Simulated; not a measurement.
## Pressure series in TaC

Consider TaC in the rock salt structure (space group Fm-3m, No. 225; a = 4.440 Å).

Cell and atoms are relaxed at each pressure.

Method: PBEsol (PAW; 420 eV plane waves; no SOC).

Notes on the quantities. enthalpy: H = E + PV relative to the base's energy.

```json
[
 {"variant": "base", "volume per atom": "10.94 Å³", "enthalpy": "–"},
 {"variant": "pressure −2 GPa", "volume per atom": "11.01 Å³", "enthalpy": "-0.14 eV/atom"},
 {"variant": "pressure −1 GPa", "volume per atom": "10.97 Å³", "enthalpy": "-0.07 eV/atom"},
 {"variant": "pressure 0.9 GPa", "volume per atom": "10.91 Å³", "enthalpy": "+0.06 eV/atom"},
 {"variant": "pressure 2.1 GPa", "volume per atom": "10.88 Å³", "enthalpy": "+0.14 eV/atom"},
 {"variant": "pressure 4.5 GPa", "volume per atom": "10.80 Å³", "enthalpy": "+0.31 eV/atom"},
 {"variant": "pressure 9 GPa", "volume per atom": "10.67 Å³", "enthalpy": "+0.61 eV/atom"},
 {"variant": "pressure 15 GPa", "volume per atom": "10.51 Å³", "enthalpy": "+1.00 eV/atom"},
 {"variant": "pressure 22.5 GPa", "volume per atom": "[?]", "enthalpy": "+1.49 eV/atom"},
 {"variant": "pressure 30 GPa", "volume per atom": "10.15 Å³", "enthalpy": "+1.97 eV/atom"}
]
```

Question: Fill in the withheld entries from the trend.

Answer: 
- pressure 22.5 GPa, volume per atom: 10.33 Å³

Load acts through the strain it causes; cell and atoms are relaxed under it. Stability against distortions was not tested. No other phases were tried under pressure. The final runs are not spin-polarised. An odd electron count without spin: TaC.
